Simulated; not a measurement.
```xyz
20
Lattice="4.0154 4.0179 0.0001 -4.0876 4.0901 0.0002 -0.0001 -0.0001 8.0960" Properties=species:S:1:pos:R:3 pbc="T T T"
Ca     0.2465    -0.1474    -0.0066
Ca    -0.2180     0.1355     4.0414
Sr     0.1171     3.8404    -0.0065
Sr    -0.1608     4.2557     4.0415
Sn     2.0219     2.0030     2.0174
Sn     2.0219     2.0029     6.0654
Sn    -2.0295     2.0391     2.0175
Sn    -2.0296     2.0390     6.0655
O      2.3580     2.4683    -0.0066
O      1.6859     1.5377     4.0414
O     -2.5391     1.9069    -0.0066
O     -1.5199     2.1713     4.0415
O     -1.6948     4.0730     1.6815
O     -1.6947     4.0729     6.4015
O      1.6510     4.0232     2.3535
O      1.6509     4.0231     5.7295
O     -0.0078     1.6294     1.5870
O     -0.0079     1.6292     6.4958
O     -0.0359     6.4667     2.4479
O     -0.0359     6.4667     5.6352
```

These are PBE (plane waves to 420 eV, PAW) values and carry that method's errors. Spin–orbit coupling is left out. Its k-point mesh 4×4×3, Fermi–Dirac width 0.01 eV.

**Question.** Work out from the cell above the composition and order of this alloy, its volume and its interatomic distances, and give its PBE gap.

**Answer.** A 20-atom cell of (Sr,Ca)SnO3 started in the perovskite structure, site fractions Sr 0.500, Ca 0.500, short-range order -0.33 among the nearest mixed sites of the first mixed sublattice (0 is random, a negative value favours unlike neighbours), space group P2_1/m at the end, an ordered arrangement that its symmetry holds.
The volume per atom comes out as 13.30 Å³ and the O–Sn bonds (within 1.22 times the sum of covalent radii) comes out as 2.097 Å on average, from 2.081 to 2.108 (24). The Ca–Sn distance between neighbouring cations, which is no bond (within 1.22 times the sum of covalent radii) comes out as 3.515 Å on average, from 3.317 to 3.749 (16) and the Ca–O bonds (within 1.22 times the sum of covalent radii) comes out as 2.601 Å on average, from 2.364 to 2.881 (16). The Sn–Sr distance, likewise between cations and no bond (within 1.22 times the sum of covalent radii) is 3.514 Å on average, from 3.332 to 3.733 (16). The PBE gap over the mesh and listed points off it is 2.02 eV.
